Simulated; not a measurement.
Start from Fe$_{3}$Pt in the Cu3Au type structure (space group Pm-3m, No. 221; a = 3.6692 Å; ferromagnetic; relaxed with 0.1 eV smearing). Axes: x, y, z lie along the cube axes.

Method: PBEsol, scalar-relativistic without spin-orbit coupling.

For the base:

| Property | Result |
|---|---|
| Largest site moment | 2.55 μB |

The change: tensile biaxial strain of 2.56 % in the plane normal to [001], as in epitaxy on a mismatched substrate; the out-of-plane cell vector and the atoms relax.

Predict the new largest site moment.

The largest site moment rises by 0.074 μB to 2.63 μB.

Predict the new in-plane stress.

The mean in-plane stress (compression positive) amounts to -1.8 GPa.

The magnetic state is the one reached from the starting moments; the real material's order can differ, and small cells can't hold many antiferromagnetic ones. No phonon test of stability was made.
